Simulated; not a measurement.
# A computed series for ZrSe2: pressure series

The reference is ZrSe2 in the CdI2 type structure (space group P-3m1, No. 164; a = 3.6620 Å, c = 5.8415 Å; layered, stacked along the Cartesian z axis).

Cell and atoms are relaxed at each pressure.

Level of theory: DFT with PBEsol-D3(BJ), PAW potentials and a 420 eV plane-wave cutoff, no spin-orbit coupling.

```csv
case,density,shortest interatomic distance
base,6.10 g/cm³,2.655 Å
pressure −2 GPa,5.77 g/cm³,2.671 Å
pressure −1 GPa,5.95 g/cm³,2.663 Å
pressure 0.9 GPa,6.21 g/cm³,2.649 Å
pressure 2.1 GPa,6.35 g/cm³,2.642 Å
pressure 4.5 GPa,6.59 g/cm³,2.628 Å
pressure 9 GPa,6.97 g/cm³,2.606 Å
pressure 15 GPa,7.40 g/cm³,2.583 Å
pressure 22.5 GPa,7.86 g/cm³,2.559 Å
pressure 30 GPa,8.26 g/cm³,2.540 Å
```

Load acts through the strain it causes; cell and atoms are relaxed under it. Whether these cells are dynamically stable was not tested. No other phases were tried under pressure. The final runs are not spin-polarised.
